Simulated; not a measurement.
The parent structure is MgI2 in the CdI2 type structure (space group P-3m1, No. 164; a = 4.060 Å, c = 6.580 Å; layered, stacked along the Cartesian z axis). Axes: x lies along a and z along c of the hexagonal cell.

All numbers come from PBEsol-D3(BJ), no spin-orbit coupling.

It is then changed as follows: uniaxial strain ε_xx = −1.50 %, all other strain components held at zero, atoms relaxed at fixed cell.

Problem. Predict the stress tensor and what it implies for the stiffness.

Solution. Stress of the strained cell less that of the base (GPa, compression positive):
```
   0.86    0.00    0.00
   0.00    0.23   -0.06
   0.00   -0.06    0.16
```

Then −Δσ_ii/ε with ε = -0.0150 gives secant stiffness values (nonlinear terms included at this strain): C11 ≈ 57 GPa.

Whether these cells are dynamically stable was not tested.
